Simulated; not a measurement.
Structure of amorphous Hf33O66 on monolayer 1H MoS2 (0001) (periodic cell): The first 36 atoms are the crystal; the cell repeats, so the film has two interfaces. The lateral cell is the crystal's; the film's thickness and make-up were set by hand, and it can trade atoms with the crystal's faces. No test for moments was run.

The film was packed at random, melted and quenched on the CHGNet potential while the crystal's atoms were held, annealed with the faces free, and all was then relaxed with DFT. O atoms were pushed apart under 1.9 Å during the dynamics, to hinder bonds among them. The hot cell started wider than the set density and was brought back towards it in steps. It is the lowest in DFT energy of 8 quenches. It is a model cell: composition and starting density were chosen by hand. No dispersion term was used.

```xyz
135
Lattice="9.5540 0.0000 0.0000 0.0000 11.0320 0.0000 0.0000 0.0000 20.8781" Properties=species:S:1:pos:R:3 pbc="T T T"
Mo     0.1225     1.1678     1.8533
Mo     1.7271     3.9268     1.8633
Mo     0.1352     6.6785     1.8709
Mo     1.7185     9.4480     1.8571
Mo     3.3127     1.1711     1.8478
Mo     4.9061     3.9308     1.8486
Mo     3.3175     6.6862     1.8633
Mo     4.9008     9.4518     1.8469
Mo     6.4898     1.1711     1.8403
Mo     8.0933     3.9255     1.8659
Mo     6.5002     6.6809     1.8628
Mo     8.0884     9.4432     1.8465
S      1.7133     0.2609     0.2878
S      0.1304     3.0187     0.3042
S      1.7318     5.7693     0.3221
S      0.1388     8.5197     0.3092
S      4.8989     0.2608     0.2827
S      3.3162     3.0151     0.2823
S      4.9087     5.7752     0.2952
S      3.3054     8.5341     0.2840
S      8.0857     0.2554     0.2859
S      6.5054     3.0238     0.2898
S      8.0974     5.7646     0.3074
S      6.4874     8.5214     0.2958
S      1.7230     0.2605     3.4128
S      0.1363     3.0073     3.4233
S      1.7320     5.7700     3.4343
S      0.1252     8.5325     3.4191
S      4.9022     0.2587     3.4132
S      3.3202     3.0105     3.4160
S      4.9079     5.7688     3.4231
S      3.3152     8.5385     3.4159
S      8.0694     0.2604     3.3969
S      6.4874     3.0122     3.4103
S      8.0909     5.7692     3.4317
S      6.4940     8.5374     3.4105
Hf     3.4420     1.6466     7.9955
Hf     0.7454     4.3104    17.1285
Hf     6.5453     0.4825     9.6053
Hf     4.1625     5.9656    16.1942
Hf     3.4996    10.9737    10.7988
Hf     5.4593    10.9271    16.2529
Hf     7.6346     2.1585    17.2820
Hf     0.3190     7.4716    17.5775
Hf     1.5663     7.1456    14.7109
Hf     1.5990     3.8996    13.7665
Hf     3.9279     2.3741    17.3540
Hf     4.0414     7.3902    10.4673
Hf     5.2767     3.0785    13.9855
Hf     7.4116     5.4833    15.0144
Hf     8.5431     9.3692     7.3565
Hf     6.3380     3.3721     7.3231
Hf     4.0124     9.0749    13.7833
Hf     9.4816     4.5540     8.2596
Hf     3.5728     3.5427    11.0082
Hf     3.3515     9.0101    17.6347
Hf     7.1390     7.7638    11.8249
Hf     0.5174     5.6939    11.2855
Hf     1.3451    10.9778    13.2920
Hf     1.2019     0.4132    17.3651
Hf     6.1191     6.6328     8.0783
Hf     8.4243     9.8493    15.0709
Hf     3.0573     5.3264     8.1407
Hf     7.4397     3.2125    11.2304
Hf     9.3364     1.3459     7.0825
Hf     8.6268     2.1428    14.1873
Hf     6.8772    10.9055    12.5237
Hf     1.0521     8.7443    10.3977
Hf     6.3983     8.0616    17.7224
O      6.4742     2.5886     9.1854
O      7.5370     0.7741    15.7051
O      3.6396     7.1517    14.4300
O      5.5434     3.6533    11.8023
O      1.1223     1.9010    13.4182
O      8.6923     3.6331    12.8202
O      7.6231     9.0292    13.3698
O      2.1007     7.1958    11.2464
O      7.5716     5.1732     7.7634
O      5.3344     4.9082    14.7363
O      9.0538     7.5639    11.1436
O      5.3181     0.5471    11.3482
O      8.6040     3.7340    17.9268
O      3.8453     5.3971    10.2882
O      1.0706     5.8404    18.3626
O      7.8206     1.2677    11.0084
O      1.8680     8.9499    13.7707
O      1.8695     2.4835    17.5269
O      0.7254    11.0176    15.4850
O      0.3366     3.2806    15.3424
O      0.0421     2.6576     8.5956
O      8.7733     0.1501    13.4117
O      4.6085     0.1762     8.8899
O      0.3956     8.7518     8.5445
O      2.3376     7.4218    16.6363
O      4.8711     2.1763     6.7542
O      8.9772     0.9034    18.0234
O      5.6068    10.4723    14.1518
O      8.1591     7.7649    18.5122
O      7.0028     8.1170     7.1522
O      7.0692     9.7547    10.7943
O      0.8135     5.8322    13.3692
O      6.3273     6.6391    16.2427
O      6.7603     1.8845    13.2591
O      3.0698     9.1638     9.9802
O      8.0254     0.0650     8.2458
O      4.9862     8.2766    12.1383
O      1.2512     5.6634     9.3563
O      1.4920     4.8776     6.9909
O      2.3297     5.0324    15.4243
O      0.0045     8.3294    15.6350
O      5.0331     5.0482     7.2496
O      4.2120     4.3019    17.3298
O      6.9289     9.3781    16.2922
O      9.2206     5.9120    16.1046
O      5.7936     1.5641    17.8167
O      3.4551     3.2246    13.2117
O      1.7523     4.1218    11.6500
O      7.9577     2.6251     6.3824
O      1.3497     9.4370    18.0427
O      4.4900     7.2670    17.8862
O      6.1870     7.0163    10.0737
O      3.3084     0.2690    17.4780
O      9.2760    10.5544     6.0469
O      4.0850     7.1723     8.3901
O      3.3990     3.4852     8.8032
O      2.8652     1.6969    10.2974
O      4.5361     1.8458    15.5063
O      1.8065     1.2434     7.0306
O      8.5532     4.6728    10.3141
O      3.9881     9.4980    15.7950
O      5.2638     9.7384    18.0908
O      1.1723    10.5026    11.3209
O      7.3466     6.2852    13.2052
O      3.3175    10.8453    12.8589
O      7.2796     3.3904    15.4029
```

Computed with PBE, scalar-relativistic without spin-orbit coupling (plane waves to 420 eV, PAW). Sampling: a 3×2×1 Γ-centred mesh; Fermi-Dirac width 0.05 eV; no spin polarisation. On the 2D mesh stress components reach 0.6 GPa and force components 0.14 eV/Å. The crystal spans z = 0.3 to 3.4 Å (c = 20.9 Å).

The simulated quench (nominally 460 K/ps over its main leg) is rapid and tends to freeze in more defects than a deposited or slowly cooled glass has. One small periodic cell is one sample of the glass; other quenches scatter about these values.

log10 of the states by slice (weights in the atoms' Voronoi cells, binned by the atoms' height, so slices without atoms are blank; states per eV and 1 Å slice, plus 0.01; Gaussian width 0.15 eV), x = z in Å, y = E - EF in eV:

```
|660600588688687778600|
|770700688688687778600|
|780700688678687778600|
|880800577677676778600|
|780700577677676778600|
|780700466577677768500|
|780700355566576767500|
|790800333344465656400|
|890800331111232435400|
|890800331000010214300|
|890800331000000214400|
|890800331000000214400|
|680600220000000103200|
|460400000000000000000|
|130100000000000000000|
|000000000000000000000|
|000000000000000000000|
|000000000000000000000|
|230200000000000000000|
|570500210000000001200|
|680600221000000012300|
|780700444110000112300|
|890800666344244444500|
|880800777577577765700|
|870800787677687767800|
|870800888688787878800|
|880800788688787878800|
|980900788688787878800|
|880800788688787878800|
|880700788688787878800|
|780700788688787878800|
|880800788688787878800|
|990900788688787878800|
|880800788688787878800|
|880800778688787878700|
|980900678788787878700|
|880800688788787878700|
|770700578788787878700|
|870800578788787878700|
|880800468688787878600|
|880800467678787877600|
```
Scale: ten equal steps from -2.000 (start of '0') to 1.539 (end of '9'), in the order '0123456789'; x runs from 0.497 to 20.4, y from -6.00 (bottom) to 4.00 (top).

Summed from the Fermi level, the states in the middle of each layer pass 0.03 per atom at these energies. Crystal: -0.9 and +1.0 eV; film: -1.8 and +2.4 eV. So the film's filled states set in 0.9 eV below the crystal's and its empty ones 1.3 eV above (a negative value turns the sense). These are onsets in a thin model, which defect states and tails can set, and only a guide to the band offsets. Semilocal gaps of insulators fall short by up to several eV, and these onsets with them.
